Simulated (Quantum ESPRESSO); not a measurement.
**How far to go with the SCF threshold: Ge (R-3m, 2 atoms in the cell)**

```xyz
2
Lattice="0.0000 2.8431 2.8431 2.8431 0.0000 2.8431 2.8431 2.8431 0.0000" Properties=species:S:1:pos:R:3 pbc="T T T"
Ge     0.0289     0.0289     0.0289
Ge     1.4216     1.4216     1.4216
```

Level of theory: PBE, PSlibrary ultrasoft (PBE) pseudopotentials (plane waves; Quantum ESPRESSO).

Base settings: ecutwfc = 30 Ry; ecutrho = 180 Ry; occupations = smearing; smearing = fd; degauss = 0.000734986 Ry; potentials = {Ge: Ge.pbe-n-rrkjus_psl.1.0.0.UPF}; K_POINTS = automatic 8 8 8 0 0 0; conv_thr = 1e-10 Ry; mixing_beta = 0.5.

The mesh stays at the base's, so the ladder's end is converged at best in this setting alone.

Only quantities that move along the ladder and can be compared are tabulated.

The count of work is k-points × plane waves × bands × iterations; it is no time. 

The starting cell has typed, rounded lattice constants, without a prior relaxation at this level. Its lattice was rescaled by up to half a per cent. One atom was moved a little off its site on purpose.

```csv
conv_thr,free energy less the last step's (meV/atom),pressure (GPa),count of work / last
0.0073 Ry,1.49,3.79,0.20
0.00073 Ry,0.06,2.84,0.30
7.3e-05 Ry,0.06,2.84,0.30
7.3e-06 Ry,0.00,2.97,0.40
7.3e-07 Ry,0.00,2.97,0.40
7.3e-08 Ry,0.00,2.97,0.50
7.3e-09 Ry,0.00,2.97,0.60
7.3e-10 Ry,0.00,2.97,0.70
1e-10 Ry,0.00,2.97,0.80
7.3e-12 Ry,0.00,2.97,0.90
7.3e-14 Ry,0.00,2.97,1.0
```

Coarsest conv_thr that holds the pressure within 0.5 GPa of the last step, with all finer ones: 0.00073 Ry, at 0.30 of the last step's count of work; the step before is off by 0.81 GPa.

Coarsest conv_thr that holds the free energy within 1 meV/atom of the last step, with all finer ones: 0.00073 Ry, at 0.30 of the last step's count of work; the step before is off by 1.5 meV/atom.
